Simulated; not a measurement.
# ZrSiO4 with two functionals, pressure 3 GPa

Consider ZrSiO4 (space group I4_1/amd, No. 141; a = 6.678 Å, c = 6.024 Å).

(Cell as relaxed with PBE.)

Levels (PAW, earlier PAW set): PBE (420 eV, scalar-relativistic without spin-orbit coupling); r2SCAN (500 eV, no SOC).

Each level relaxes its own structure.

```
base                      PBE    r2SCAN
-------------------  --------  --------
volume per atom      11.19 Å³  10.95 Å³
lattice parameter a   6.678 Å   6.623 Å
```

It is then changed as follows: cell and atoms relaxed at a pressure of 3 GPa.

| quantity | PBE | r2SCAN |
|---|---|---|
| volume per atom | 11.03 Å³ | [?] |
| c/a ratio | 0.905 | [?] |

**Question.** What does r2SCAN give?

**Answer.** 
- volume per atom, r2SCAN: 10.80 Å³
- c/a ratio, r2SCAN: 0.906

PBE's volume per atom lies 0.23 Å³ above r2SCAN's (2.1 %). Neither level is exact; r2SCAN is the comparison here, not a measurement.

Load acts through the strain it causes; cell and atoms are relaxed under it. Stability against distortions was not tested.
